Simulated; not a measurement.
Consider Sn (space group I4_1/amd, No. 141; a = 5.8878 Å, c = 3.1845 Å).

The values are results of r2SCAN/PAW, no spin-orbit coupling, earlier PAW set, not measurements.

Base values:

The lattice parameter a is 588.8 pm and the c/a ratio is 0.541.

The change: every Sn is replaced by Cd; the structure is relaxed again.

Tabulated Pauling electronegativity and covalent radius: Sn 1.96, 1.39 Å; Cd 1.69, 1.44 Å.

**Question.** Predict the new lattice parameter a and c/a ratio.

**Answer.** The lattice parameter a falls by 4.8 pm, from 588.8 pm to 584.0 pm; the c/a ratio falls by 0.048, from 0.541 to 0.493.

Stability against distortions was not tested. As relaxed here, Cd is a hypothetical phase, not in the database extracts checked.
